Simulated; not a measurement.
## By hand: energy change from cell B to cell A (1 Mg replaced by Zn, in a slab cell with eight atoms a plane)

Consider the energy change from cell B to cell A (1 Mg replaced by Zn, in a slab cell with eight atoms a plane). Reaction: cell B + Zn (hcp) → cell A + Mg (hcp). The sign is products less reactants.

A: a slab of MgO (rock salt, Fm-3m) cut along (100), 48 atoms, oblique cell of 6.02 × 8.51 Å (36.2 Å²), symmetry P4mm within 0.02 Å, 10.7 Å thick under 16 Å of vacuum, in-plane vectors held at the crystal's; planes from bottom to top: Mg4O4 × 5 | Mg3ZnO4, its two faces unlike (dipole correction applied); added, foreign or displaced atoms, within the planes: Zn bound to 5 O at 2.14–2.16 Å; spin state with PBE: run without spin.

B: a slab of MgO (rock salt, Fm-3m) cut along (100), 48 atoms, oblique cell of 6.02 × 8.51 Å (36.2 Å²), symmetry P4/nmm within 0.02 Å, 10.7 Å thick under 16 Å of vacuum, in-plane vectors held at the crystal's; planes from bottom to top: Mg4O4 × 6; all atoms within 0.5 Å of the crystal's sites, so no reconstruction; spin state with PBE: run without spin.

Setting: static, neutral cells (PAW) whose structures rest at the PBE level. The program runs with its default PAW set. Larger cells are relaxed from a start prepared with the learned potential CHGNet, on a coarser mesh till forces fall under 0.03 eV/Å, which some starts already meet. A dispersion term (D3(BJ), or D4 for r2SCAN) was computed beside these levels and is taken off wherever the name lacks it. Space groups of crystals are read within 0.01 Å. Cell A has symmetry P4mm within 0.02 Å and got no random move, so less symmetric positions, which may lie lower, weren't tried.

Total energies of the cells in eV, at zero smearing width. They compare only within one column; the weights balance every element.

```json
[
 {"cell": "A: MgO(100) slab with Zn", "atoms": "48", "weight": "+1", "PBE": "-61247.98127"},
 {"cell": "B: MgO(100) slab", "atoms": "48", "weight": "−1", "PBE": "-59855.33974"},
 {"cell": "Mg (hcp)", "atoms": "2", "weight": "+1/2", "PBE": "-3847.60604"},
 {"cell": "Zn (hcp)", "atoms": "2", "weight": "−1/2", "PBE": "-6638.06094"}
]
```

PBE: (-61247.98127) − (-59855.33974) + 1/2 × (-3847.60604) − 1/2 × (-6638.06094) = 2.586 eV.

What follows from the PBE value: Per mole of the reaction as written, 2.586 eV × 96.485 = 249.5 kJ.
